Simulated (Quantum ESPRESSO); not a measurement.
Quantum ESPRESSO is run on CsSnI3 (the yellow, non-perovskite phase, Pnma, 20 atoms in the cell), and the run fails. The aim is a self-consistent single point with DFT, PBE, plane waves, GBRV 1.5 ultrasoft (PBE) pseudopotentials.

Cell that was meant: a = 10.5977 Å, b = 4.7828 Å, c = 17.9646 Å, α = 90.00°, β = 90.00°, γ = 90.00°.

Part of the input:

```fortran
   occupations = 'smearing'
   smearing = 'fd'
   degauss = 0.00147
   input_dft = 'XC-000I-000I-101L-130L-000I-000I'
/
&ELECTRONS
   conv_thr = 1.0d-10
```

Output (repeated stretches shortened):

```
 %%%%%%%%%%%%%%%%%%%%%%%%%%%%%%%%%%%%%%%%%%%%%%%%%%%%%%%%%%%%%%%%%%%%%%%%%%%%%%
     Error in routine matching_shortIDs (1):
     libxc needed for this functional, but it is not linked
 %%%%%%%%%%%%%%%%%%%%%%%%%%%%%%%%%%%%%%%%%%%%%%%%%%%%%%%%%%%%%%%%%%%%%%%%%%%%%%

     stopping ...
```

Task: Read the log: what does the program object to, and what is the fix?

Result: The fault is a functional that needs a library missing from this build. The codes 101L and 130L ask for Libxc's versions of PBE exchange and correlation, and this build has no Libxc. PBE itself is also built in. To fix it, use a built-in functional, or a build with Libxc. The program stopped before any SCF iteration.

The sound input it was made from differs as follows (other fixes are possible):
```diff
-   input_dft = 'XC-000I-000I-101L-130L-000I-000I'
```

With that input, the run converged in 12 iterations: free energy E − TS -22836.4528 eV; top of the valence band (on the code's own zero) 3.42 eV; gap on the k-point mesh 2.09 eV; pressure 0.43 GPa; largest force (vector length) 0.078 eV/Å (DFT, PBE, plane waves, GBRV 1.5 ultrasoft (PBE) pseudopotentials).

On the sound input: the starting cell comes from a database of computed structures (which also holds hypothetical and non-ambient phases and stackings), without a prior relaxation at this level. Spin-orbit coupling is off.
